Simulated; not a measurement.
Effect of strain tensor (xx, yy, zz, yz, xz, xy) = (+1.49, −2.48, +0.13, −0.82, −0.27, +0.59) % on MnSi

The parent structure is MnSi (space group P2_13, No. 198; a = 4.5182 Å; ferromagnetic). Axes: x, y, z lie along the cube axes.

The change: strain tensor (xx, yy, zz, yz, xz, xy) = (+1.49, −2.48, +0.13, −0.82, −0.27, +0.59) %; the atoms relax in the strained cell.

Method: PBE/PAW, no SOC, earlier PAW set. k-mesh 10×10×10 (Γ-centred); smearing 0.05 eV (Fermi–Dirac).

The volume per atom shrinks by 0.105 Å³ (11.53 Å³ → 11.42 Å³) and the space group becomes P1 (No. 1) (base: P2_13 (No. 198)). The shortest interatomic distance drops by 0.018 Å, from 2.279 Å to 2.261 Å and the energy grows by 11 meV/atom. The pressure (mean of the normal stresses, compression positive) goes from zero to 2.1 GPa and the band gap is still zero. The magnetic state is still ferromagnetic and the largest site moment is nearly the same (0.98 μB against 0.99 μB). The largest internal atomic displacement is 0.014 Å and the stress (xx, yy, zz, yz, xz, xy; compression positive) comes out as (-2.8, 8.5, 0.8, 2.4, 0.7, -1.8) GPa (rough).

Final structure:

```yaml
crystal:
  lattice:
    - [4.58554, 0.02666, -0.01197]
    - [0.02666, 4.40617, -0.03682]
    - [-0.01197, -0.03682, 4.52410]
  atoms:
    - { symbol: Mn, position: [0.13482, 0.13826, 0.13748] }
    - { symbol: Mn, position: [0.63574, 0.36259, 0.86215] }
    - { symbol: Mn, position: [0.86541, 0.63683, 0.36140] }
    - { symbol: Mn, position: [0.36612, 0.86279, 0.63762] }
    - { symbol: Si, position: [0.84660, 0.84469, 0.84444] }
    - { symbol: Si, position: [0.34540, 0.65430, 0.15589] }
    - { symbol: Si, position: [0.15335, 0.34648, 0.65736] }
    - { symbol: Si, position: [0.65255, 0.15406, 0.34366] }
```

Cost of the whole job for the changed cell (relaxation, final SCF and bands): very roughly 50 core-minutes.

Other magnetic orders, which the real material may have, were not ruled out. Without a gap, meshes like the base's 10×10×10 leave anisotropic stresses uncertain by several tenths of a GPa, and small strain energies with them. Whether these cells are dynamically stable was not tested.
